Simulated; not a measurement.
## Step by step: formation energy of KC20 (Fm-3) from the elements

Subject: the formation energy of KC20 (Fm-3) from the elements. Reaction: K (bcc) + 20 C (graphite) → KC20 (Fm-3). Negative: the products are lower in energy. The value is per atom of the solid.

KC20 (Fm-3), 63 atoms in the cell; this is the fulleride K3C60, with C60 cages on an fcc lattice and K between them. The model was built by hand with all cages in one orientation, while in the real crystal they are disordered between two. The formation energy is counted from graphite, not from solid C60, so it includes the cost of making the cages. Conventional cell: a = b = c = 14.276 Å, α = β = γ = 90.00°.

The program with PAW potentials; structures come from PBE+D3(BJ) relaxations, nuclei static, no net charge. The program runs with its default PAW set. Other levels take these structures. The lattices are those relaxed with PBE+D3(BJ), so at other levels the solids can be strained. Larger cells are relaxed from a start prepared with the learned potential CHGNet, on a coarser mesh till forces fall under 0.03 eV/Å, which some starts already meet. The PAW files were made for PBE and serve at the other functionals too. Space groups of crystals are read within 0.01 Å.

Total energies of the cells in eV, at zero smearing width. They compare only within one column; the weights balance every element.

```
cell          atoms  weight     r2SCAN+D4
------------  -----  ------  ------------
KC20 (Fm-3)      63      +1  -19712.26562
K (bcc)           1      −3   -1542.47907
C (graphite)      4     −15   -1006.96431
```

r2SCAN+D4: (-19712.26562) − 3 × (-1542.47907) − 15 × (-1006.96431) = 19.636 eV; dividing by 63 atoms gives 0.31 eV/atom.

What follows from the r2SCAN+D4 value: A formula unit of KC20 has 21 atoms, so it forms with 0.3117 × 21 = 6.546 eV, or 631.6 kJ/mol at 96.485 kJ/mol per eV.
